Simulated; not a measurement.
# SiS2 (space group Ibam, No. 72; made of chains)

```cif
data_S4Si2
_chemical_formula_sum 'S4 Si2'
_space_group_name_H-M_alt 'P 1'
_space_group_IT_number 1
_cell_length_a 6.36939
_cell_length_b 6.36939
_cell_length_c 6.36939
_cell_angle_alpha 125.800
_cell_angle_beta 78.115
_cell_angle_gamma 128.388
loop_
_space_group_symop_operation_xyz
  'x, y, z'
loop_
_atom_site_label
_atom_site_type_symbol
_atom_site_fract_x
_atom_site_fract_y
_atom_site_fract_z
_atom_site_occupancy
S1 S 0.88521 0.80033 0.68554 1
S2 S 0.38521 0.69967 0.08488 1
S3 S 0.61479 0.30033 0.91512 1
S4 S 0.11479 0.19967 0.31446 1
Si1 Si 0.75000 0.75000 0.00000 1
Si2 Si 0.25000 0.25000 0.00000 1
```

All numbers come from an electronic-structure code, r2SCAN, PAW, cutoff 500 eV, scalar-relativistic without spin-orbit coupling. k-mesh 8×8×8 (Γ-centred); smearing 0.05 eV (Fermi–Dirac).

| Quantity | Value |
|---|---|
| Volume per atom | 26.53 Å³ |
| Density | 1.92 g/cm³ |
| Band gap | 3.31 eV, indirect, Σ₀–Γ (22 % along) → k = (3/8, 3/8, -3/8) in the run's primitive reciprocal basis |
| Electron mass | 0.82 mₑ along a, 1.2 mₑ along b, 0.76 mₑ along c (axes of the conventional orthorhombic cell, a = 5.80, b = 9.89, c = 5.55 Å, not of the primitive cell above) |
| Total energy | -817.659 eV/atom (σ→0; compares only within this code and set-up) |

Masses are band curvatures over ±0.01 Å⁻¹ around the edge. Stability against distortions was not tested. No dispersion term is included, though the crystal is made of layers, chains or molecules, so its spacings can come out too wide.
